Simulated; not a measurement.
```yaml
crystal:
  lattice:
    - [0.00000, 2.30012, 2.23881]
    - [2.30012, 0.00000, 2.23881]
    - [2.30012, 2.30012, 0.00000]
  atoms:
    - { symbol: Zn, position: [0.00000, 0.00000, 0.00000] }
    - { symbol: O, position: [0.75000, 0.75000, 0.75000] }
```

Method: r2SCAN with spin-orbit coupling, rigid bands (plane waves, PAW). Condition of this run: biaxial stress xx = yy = -1 GPa (compression positive) (the target of the relaxation). Geometry: cell and atoms relaxed with r2SCAN, then loaded as said.

Task: What conductivity effective mass do dilute electrons have at 300 K?

Result: 0.197 (x), 0.197 (y), 0.190 (z) mₑ.

Task: What conductivity effective mass do dilute holes have at 300 K?

Result: 1.61 (x), 1.61 (y), 1.34 (z) mₑ.

Task: And the band gap?

Result: 1.07 eV at this level; semilocal functionals usually fall short of the measured gap.

Rigid bands, one relaxation time for all states, no polarons.

ZnO under load (space group I-4m2) is not the form stable at room temperature and pressure; it is a metastable, high-pressure, high- or low-temperature or hypothetical form.
